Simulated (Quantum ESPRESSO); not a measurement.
Input and output of a self-consistent single point for Zr6Al16Pt7 (Fm-3m, 29 atoms in the cell) (Quantum ESPRESSO)

Level of theory: PBEsol, GBRV 1.5 ultrasoft (PBESOL) pseudopotentials (plane waves; Quantum ESPRESSO).

Input:

```fortran
&CONTROL
   calculation = 'scf'
   prefix = 'Zr6Al16Pt7'
   outdir = './tmp/'
   pseudo_dir = './'
   tprnfor = .true.
   tstress = .true.
/
&SYSTEM
   ibrav = 2
   celldm(1) = 23.933294441
   nat = 29
   ntyp = 3
   ecutwfc = 40
   ecutrho = 320
   occupations = 'smearing'
   smearing = 'cold'
   degauss = 0.0036749
/
&ELECTRONS
   conv_thr = 1.0e-11
   mixing_beta = 0.3
/
ATOMIC_SPECIES
Zr    91.2240  zr_pbesol_v1.uspp.F.UPF
Al    26.9815  al_pbesol_v1.uspp.F.UPF
Pt   195.0840  pt_pbesol_v1.4.uspp.F.UPF
ATOMIC_POSITIONS {bohr}
Zr  -11.966647221   11.966647221   16.418239987
Zr  -11.966647221   11.966647221    7.515054455
Zr  -11.966647221   16.418239987   11.966647221
Zr  -11.966647221    7.515054455   11.966647221
Zr  -16.418239987   11.966647221   11.966647221
Zr   -7.515054455   11.966647221   11.966647221
Al  -14.844703660   14.844703660   21.055238001
Al   -9.088590781    9.088590781    2.878056440
Al   -2.878056440    9.088590781    9.088590781
Al  -21.055238001   14.844703660   14.844703660
Al  -21.055238001   21.055238001   21.055238001
Al   -2.878056440    2.878056440    2.878056440
Al   -9.088590781    2.878056440    9.088590781
Al  -14.844703660   21.055238001   14.844703660
Al   -8.008558986    8.008558986   15.924735455
Al  -15.924735455   15.924735455    8.008558986
Al   -8.008558986   15.924735455   15.924735455
Al  -15.924735455    8.008558986    8.008558986
Al  -15.924735455   15.924735455   15.924735455
Al   -8.008558986    8.008558986    8.008558986
Al  -15.924735455    8.008558986   15.924735455
Al   -8.008558986   15.924735455    8.008558986
Pt    0.000000000    0.000000000    0.000000000
Pt   -5.983323610    5.983323610    0.000000000
Pt   -5.983323610    5.983323610   11.966647221
Pt   -5.983323610    0.000000000    5.983323610
Pt   -5.983323610   11.966647221    5.983323610
Pt    0.000000000    5.983323610    5.983323610
Pt  -11.966647221    5.983323610    5.983323610
K_POINTS {automatic}
3 3 3  0 0 0
```

The program printed (abridged):

```
     G-vector sticks info
     --------------------
     sticks:   dense  smooth     PW     G-vecs:    dense   smooth      PW
     Sum        6319    3145    847               331021   116845   16361

     bravais-lattice index     =            2
     lattice parameter (alat)  =      23.9333  a.u.
     unit-cell volume          =    3427.2632 (a.u.)^3
     number of atoms/cell      =           29
     number of atomic types    =            3
     number of electrons       =       232.00
     number of Kohn-Sham states=          139
     kinetic-energy cutoff     =      40.0000  Ry
     charge density cutoff     =     320.0000  Ry
     scf convergence threshold =      1.0E-11
     mixing beta               =       0.3000
     number of iterations used =            8  plain     mixing
     Exchange-correlation= SLA  PW   PSX  PSC
                           (   1   4  10   8   0   0   0)

     crystal axes: (cart. coord. in units of alat)
               a(1) = (  -0.500000   0.000000   0.500000 )
               a(2) = (   0.000000   0.500000   0.500000 )
               a(3) = (  -0.500000   0.500000   0.000000 )

     reciprocal axes: (cart. coord. in units 2 pi/alat)
               b(1) = ( -1.000000 -1.000000  1.000000 )
               b(2) = (  1.000000  1.000000  1.000000 )
               b(3) = ( -1.000000  1.000000 -1.000000 )

     ./zr_pbesol_v1.uspp.F.UPF
     Pseudo is Ultrasoft + core correction, Zval = 12.0
     Using radial grid of  887 points,  6 beta functions with:
     Q(r) pseudized with  6 coefficients,  rinner =    1.200   1.200   1.200
                                                       1.200   1.200

     ./al_pbesol_v1.uspp.F.UPF
     Pseudo is Ultrasoft + core correction, Zval =  3.0
     Using radial grid of  893 points,  3 beta functions with:
     Q(r) pseudized with  8 coefficients,  rinner =    0.900   0.900   0.900
                                                       0.900   0.900

     ./pt_pbesol_v1.4.uspp.F.UPF
     Pseudo is Ultrasoft + core correction, Zval = 16.0
     Using radial grid of  985 points,  6 beta functions with:
     Q(r) pseudized with  8 coefficients,  rinner =    1.300   1.300   1.300
                                                       1.300   1.300

     atomic species   valence    mass     pseudopotential
     Zr               12.00    91.22400     Zr( 1.00)
     Al                3.00    26.98150     Al( 1.00)
     Pt               16.00   195.08400     Pt( 1.00)

     48 Sym. Ops., with inversion, found

   Cartesian axes

     site n.     atom                  positions (alat units)
         1        Zr     tau(   1) = (  -0.5000000   0.5000000   0.6860000  )
         2        Zr     tau(   2) = (  -0.5000000   0.5000000   0.3140000  )
         3        Zr     tau(   3) = (  -0.5000000   0.6860000   0.5000000  )
         4        Zr     tau(   4) = (  -0.5000000   0.3140000   0.5000000  )
         5        Zr     tau(   5) = (  -0.6860000   0.5000000   0.5000000  )
         6        Zr     tau(   6) = (  -0.3140000   0.5000000   0.5000000  )
   [... 18 lines left out ...]
        25        Pt     tau(  25) = (  -0.2500000   0.2500000   0.5000000  )
        26        Pt     tau(  26) = (  -0.2500000   0.0000000   0.2500000  )
        27        Pt     tau(  27) = (  -0.2500000   0.5000000   0.2500000  )
        28        Pt     tau(  28) = (   0.0000000   0.2500000   0.2500000  )
        29        Pt     tau(  29) = (  -0.5000000   0.2500000   0.2500000  )

     number of k points=     4  Marzari-Vanderbilt smearing, width (Ry)=  0.0037
                       cart. coord. in units 2pi/alat
        k(    1) = (   0.0000000   0.0000000   0.0000000), wk =   0.0740741
        k(    2) = (  -0.3333333   0.3333333  -0.3333333), wk =   0.5925926
        k(    3) = (   0.0000000   0.6666667   0.0000000), wk =   0.4444444
        k(    4) = (   0.6666667  -0.0000000   0.6666667), wk =   0.8888889

     Dense  grid:   331021 G-vectors     FFT dimensions: ( 100, 100, 100)

     Smooth grid:   116845 G-vectors     FFT dimensions: (  72,  72,  72)

     Initial potential from superposition of free atoms

     starting charge     228.4504, renormalised to     232.0000

     negative rho (up, down):  1.657E+00 0.000E+00

     Self-consistent Calculation

     iteration #  1     ecut=    40.00 Ry     beta= 0.30
     Davidson diagonalization with overlap
     ethr =  1.00E-02,  avg # of iterations =  2.0

     negative rho (up, down):  1.593E+00 0.000E+00

     total energy              =   -2172.56207886 Ry
     estimated scf accuracy    <      17.30092674 Ry

     iteration #  2     ecut=    40.00 Ry     beta= 0.30
     Davidson diagonalization with overlap
     ethr =  7.46E-03,  avg # of iterations =  2.2

     negative rho (up, down):  1.597E+00 0.000E+00

     total energy              =   -2176.34611931 Ry
     estimated scf accuracy    <       6.27758268 Ry

     iteration #  3     ecut=    40.00 Ry     beta= 0.30
     Davidson diagonalization with overlap
     ethr =  2.71E-03,  avg # of iterations =  2.0

     negative rho (up, down):  1.594E+00 0.000E+00

     total energy              =   -2177.08769731 Ry
     estimated scf accuracy    <       0.89283824 Ry

   [... 14 blocks of this kind left out ...]

     iteration # 18     ecut=    40.00 Ry     beta= 0.30
     Davidson diagonalization with overlap
     ethr =  1.00E-13,  avg # of iterations =  2.0

     negative rho (up, down):  1.578E+00 0.000E+00

     total energy              =   -2177.14898837 Ry
     estimated scf accuracy    <          1.4E-11 Ry

     iteration # 19     ecut=    40.00 Ry     beta= 0.30
     Davidson diagonalization with overlap
     ethr =  1.00E-13,  avg # of iterations =  1.0

     negative rho (up, down):  1.578E+00 0.000E+00

     End of self-consistent calculation

          k = 0.0000 0.0000 0.0000 ( 14649 PWs)   bands (ev):

   -40.9176 -40.9176 -40.9176 -40.8029 -40.8023 -40.8023 -40.8023 -40.8021
   -40.8021 -40.6923 -40.6923 -40.6923 -40.6920 -40.6920 -40.6920 -40.6571
   -40.6571 -40.6571 -40.6568 -40.6568 -40.6568 -36.3585 -36.3303 -36.3303
   [... 15 lines left out ...]

          k =-0.3333 0.3333-0.3333 ( 14659 PWs)   bands (ev):

   -40.9176 -40.9176 -40.9176 -40.8027 -40.8024 -40.8022 -40.8022 -40.8021
   -40.8021 -40.6923 -40.6922 -40.6922 -40.6920 -40.6920 -40.6920 -40.6571
   -40.6571 -40.6571 -40.6568 -40.6568 -40.6568 -36.3583 -36.3304 -36.3304
   [... 15 lines left out ...]

   [... 2 blocks of this kind left out ...]

     the Fermi energy is    12.5251 ev

!    total energy              =   -2177.14898837 Ry
     estimated scf accuracy    <          7.7E-13 Ry
     smearing contrib. (-TS)   =       0.00018159 Ry
     internal energy E=F+TS    =   -2177.14916996 Ry

     The total energy is F=E-TS. E is the sum of the following terms:
     one-electron contribution =    -675.48349931 Ry
     hartree contribution      =     451.32870187 Ry
     xc contribution           =    -570.58453617 Ry
     ewald contribution        =   -1382.40983636 Ry

     convergence has been achieved in  19 iterations

     negative rho (up, down):  1.578E+00 0.000E+00

     Forces acting on atoms (cartesian axes, Ry/au):

     atom    1 type  1   force =    -0.00000000   -0.00000000   -0.00662181
     atom    2 type  1   force =     0.00000000    0.00000000    0.00662181
     atom    3 type  1   force =     0.00000000   -0.00662181    0.00000000
     atom    4 type  1   force =     0.00000000    0.00662181    0.00000000
     atom    5 type  1   force =     0.00662181    0.00000000   -0.00000000
     atom    6 type  1   force =    -0.00662181    0.00000000   -0.00000000
   [... 18 lines left out ...]
     atom   25 type  3   force =    -0.00000000   -0.00000000   -0.00000000
     atom   26 type  3   force =    -0.00000000    0.00000000   -0.00000000
     atom   27 type  3   force =     0.00000000   -0.00000000   -0.00000000
     atom   28 type  3   force =    -0.00000000   -0.00000000    0.00000000
     atom   29 type  3   force =     0.00000000    0.00000000    0.00000000

     Total force =     0.024153     Total SCF correction =     0.000001

     negative rho (up, down):  1.578E+00 0.000E+00
          total   stress  (Ry/bohr**3)                   (kbar)     P=     -113.25
  -0.00076986   0.00000000   0.00000000         -113.25        0.00        0.00
   0.00000000  -0.00076986   0.00000000            0.00     -113.25        0.00
   0.00000000  -0.00000000  -0.00076986            0.00       -0.00     -113.25

   JOB DONE.
```

The run converged in 19 iterations.

The starting cell comes from a database of computed structures (which also holds hypothetical and non-ambient phases and stackings), without a prior relaxation at this level. Its lattice was rescaled by a random factor within 2.5 % of one. Spin polarisation is off. With a pressure of about -11 GPa the cell is away from its equilibrium volume at this level.

Cost on one core of a shared machine: roughly 10 min.
